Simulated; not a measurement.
## PBE against r2SCAN: NbN

Start from NbN in the rock salt structure (space group Fm-3m, No. 225; a = 4.421 Å).

(Cell as relaxed with PBE.)

Levels (PAW): PBE (420 eV, spin-orbit coupling left out); r2SCAN (500 eV, scalar-relativistic without spin-orbit coupling).

Each level relaxes its own structure.

```csv
quantity,PBE,r2SCAN
volume per atom,10.80 Å³,10.73 Å³
lattice parameter a,442.1 pm,441.1 pm
band gap,zero,zero
```

PBE's volume per atom lies 0.07 Å³ above r2SCAN's (0.7 %); PBE's lattice parameter a lies 1.0 pm above r2SCAN's (0.2 %); the two agree on the band gap. Neither level is exact; r2SCAN is the comparison here, not a measurement.

Whether these cells are dynamically stable was not tested. The final runs are not spin-polarised.
